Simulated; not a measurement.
Start of a relaxation of Sr(Zr,Sn)O3 alloy cell SnSr4Zr3O12 (perovskite start), prepared with a machine-learned potential:

```
CELL_PARAMETERS angstrom
      4.12956     4.16042    -0.00267
     -4.13435     4.16520     0.00395
     -0.00661     0.00127     8.28426
ATOMIC_POSITIONS crystal
  Sr 0.00564 0.99985 0.98923
  Sr 0.99622 0.99457 0.50778
  Sr 0.49826 0.49587 0.00238
  Sr 0.50198 0.49780 0.49432
  Zr 0.50133 0.99727 0.24860
  Sn 0.50101 0.99677 0.74849
  Zr 0.00109 0.49733 0.24870
  Zr 0.00081 0.49690 0.74859
  O  0.45908 0.05230 0.99712
  O  0.54280 0.94171 0.50001
  O  0.04122 0.43776 0.99887
  O  0.96070 0.55633 0.49850
  O  0.29629 0.70275 0.24008
  O  0.22731 0.77287 0.75768
  O  0.70657 0.29251 0.25623
  O  0.77526 0.22015 0.73922
  O  0.21342 0.20984 0.29580
  O  0.27208 0.26541 0.70091
  O  0.79127 0.78730 0.20334
  O  0.73000 0.72830 0.79692
```

Method: PBE (plane waves to 420 eV, PAW). Spin–orbit coupling is left out. Its k-point mesh 4×4×3, Fermi–Dirac width 0.01 eV.

Held fixed: nothing of the cell; free forces relaxed under 0.03 eV/Å.

**Question.** What does it relax into, and how much energy is released?

**Answer.** The energy falls by 0.049 eV, and the end has space group P-1.

```
CELL_PARAMETERS angstrom
      4.10476     4.13852    -0.00235
     -4.10801     4.14177    -0.00363
      0.00133    -0.00596     8.26984
ATOMIC_POSITIONS crystal
  Sr 0.00529 0.00302 0.99178
  Sr 0.99693 0.99131 0.50547
  Sr 0.49576 0.49252 0.00247
  Sr 0.50644 0.50182 0.49478
  Zr 0.50112 0.99718 0.24864
  Sn 0.50111 0.99717 0.74864
  Zr 0.00112 0.49718 0.24864
  Zr 0.00111 0.49717 0.74863
  O  0.45701 0.04205 0.99778
  O  0.54522 0.95230 0.49950
  O  0.04407 0.45150 0.99848
  O  0.95815 0.54285 0.49880
  O  0.29863 0.69974 0.24803
  O  0.21383 0.78589 0.74929
  O  0.70362 0.29463 0.24924
  O  0.78841 0.20846 0.74799
  O  0.20774 0.20354 0.28832
  O  0.28613 0.28048 0.70670
  O  0.79455 0.79087 0.20899
  O  0.71612 0.71390 0.79060
```
